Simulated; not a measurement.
## rocksalt YN (Fm-3m) under biaxial stress in the (001) plane

Cell and atoms are relaxed with r2SCAN to each stress (compression positive); bands and masses by r2SCAN with spin-orbit coupling, rigid bands (plane waves, PAW). Strains are changes of length against the unloaded cell.

```xyz
2
Lattice="0.0000 2.4479 2.4479 2.4479 0.0000 2.4479 2.4479 2.4479 0.0000" Properties=species:S:1:pos:R:3 pbc="T T T"
Y      0.0000     0.0000     0.0000
N      2.4479     2.4479     2.4479
```

```
stress (GPa)  strain [001] (%)  strain [100] (%)  gap (eV)  mₑ* [001]  mₑ* [100]  mₕ* [001]  mₕ* [100]
------------  ----------------  ----------------  --------  ---------  ---------  ---------  ---------
-2.00                    -0.28              0.55     0.547       0.32       0.20       0.34       0.78
-1.00                    -0.14              0.27     0.556       0.26       0.21       0.45       0.67
0                            0                 0     0.564       0.23       0.23       0.59       0.59
1.00                      0.13             -0.26     0.550       0.20       0.24       0.73       0.53
2.00                      0.27             -0.51     0.533      0.187       0.25       0.88       0.48
```

[001] is the normal of the loaded plane; [010] strains as [100]. Masses are conductivity masses at 300 K in electron masses.

Q: From the two loads next to zero, find the biaxial modulus and the ratio of out-of-plane to in-plane strain.

A: Between -1.00 and 1.00 GPa the strain along [100] changes by -0.53 % and that along [001] by 0.27 %. The modulus is 2.00/0.0053 = 380 GPa and the ratio of the strains -0.51 (r2SCAN, atoms relaxed). For a cubic (001) plane the ratio is −2C₁₂/C₁₁ and the modulus C₁₁ + C₁₂ − 2C₁₂²/C₁₁, which gives C₁₁ ≈ 340 GPa and C₁₂ ≈ 85 GPa.

Q: How fast does the gap move on either side of zero load?

A: Under tension, (0.547 − 0.564) eV over -2.00 GPa = 9 meV/GPa, or about -3.1 eV per unit strain; under compression, (0.533 − 0.564) eV over 2.00 GPa = -16 meV/GPa, or about 6.1 eV per unit strain. The two slopes part by 24 meV/GPa; gaps are resolved to about 0.01 eV, which allows 10 meV/GPa, so they differ, even in sign: the gap has a turning point near zero load.

Q: Take the carrier density and the relaxation time as fixed, so that ρ ∝ m*. What gauge factor (Δρ/ρ)/ε follows for current along [100] at the loads next to zero?

A: holes at -1.00 GPa: (0.67/0.59 − 1)/0.0027 ≈ 50. These are means over a finite load; the small-strain gauge factor differs, most where the load has already emptied the upper valleys or bands. Carriers and loads whose mass moves by under 12 % aren't resolved and aren't listed. The change of shape, which adds a term of order 1 to 2, and that of the scattering between valleys or bands are left out.

Masses are those of dilute carriers in rigid bands with one relaxation time, without polarons. Third decimals of gaps are kept for the arithmetic. Every relaxation keeps the rocksalt phase (space group I4/mmm under this load), so a transition, a distortion that breaks the symmetry or fracture can't show.
